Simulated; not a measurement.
## ZnS, response to strain

Start from ZnS in the wurtzite structure (space group P6_3mc, No. 186).

```yaml
crystal:
  lattice:
    - [3.84528, 0.00000, 0.00000]
    - [-1.92264, 3.33011, 0.00000]
    - [0.00000, 0.00000, 6.30521]
  atoms:
    - { symbol: Zn, position: [0.33333, 0.66667, 0.00023] }
    - { symbol: Zn, position: [0.66667, 0.33333, 0.50023] }
    - { symbol: S, position: [0.33333, 0.66667, 0.37477] }
    - { symbol: S, position: [0.66667, 0.33333, 0.87477] }
```

Cartesian axes are those of the cell as printed.

Strains are applied to the cell and any free atomic positions relax.

Computed with PBE (PAW; 420 eV plane waves; no spin-orbit coupling).

| case | electron mass | band gap | volume per atom |
|---|---|---|---|
| base | 0.16 mₑ along c, 0.18 mₑ across (at Γ) | 2.08 eV | 20.18 Å³ |
| uniaxial strain ε_xx = +0.60 % | 0.16 mₑ along z, 0.18 mₑ across (at Γ) | ? | 20.31 Å³ |
| uniaxial strain ε_xx = +1.20 % | 0.16 mₑ along z, 0.18 mₑ across (at Γ) | 2.02 eV | 20.43 Å³ |
| uniaxial strain ε_xx = +1.80 % | 0.16 mₑ along z, 0.17 mₑ across (at Γ) | ? | 20.55 Å³ |
| uniaxial strain ε_xx = +2.40 % | 0.16 mₑ along z, 0.17 mₑ across (at Γ) | ? | 20.67 Å³ |
| uniaxial strain ε_xx = +3.00 % | 0.16 mₑ along z, 0.17 mₑ across (at Γ) | 1.92 eV | 20.79 Å³ |

Q: Some entries are withheld; estimate them.

A: 
- uniaxial strain ε_xx = +0.60 %, band gap: 2.05 eV
- uniaxial strain ε_xx = +1.80 %, band gap: 1.99 eV
- uniaxial strain ε_xx = +2.40 %, band gap: 1.95 eV

Effective masses come from finite differences of ±0.01 Å⁻¹. Whether these cells are dynamically stable was not tested.
